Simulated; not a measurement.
Base system: Zn in the diamond structure (space group Fd-3m, No. 227; a = 5.658 Å; a hypothetical phase, not in the database extracts checked; relaxed with 0.1 eV smearing). Axes: x, y, z lie along the cube axes.

All numbers come from Kohn–Sham DFT with the PBEsol functional, run with PAW and 420 eV plane waves, no SOC.

A first run, uniaxial strain ε_zz = +1.65 %, gives secant values C11 ≈ 23 GPa and C12 ≈ 39 GPa from its stress. A second run applies isotropic strain −1.94 %.

What does linear elasticity predict for the bulk modulus −ΔP/(ΔV/V₀) in the second run, and what does the run give?

Linear elasticity: (C11 + 2 C12)/3 = 34 GPa. The run gives 42 GPa; any difference comes from nonlinear terms at these strains and numerical noise.

C11 lies below C12, which breaks the Born stability criterion C11 > C12 for cubic crystals: these secant values point to a phase that is elastically unstable against tetragonal shear. Phonons were not computed.
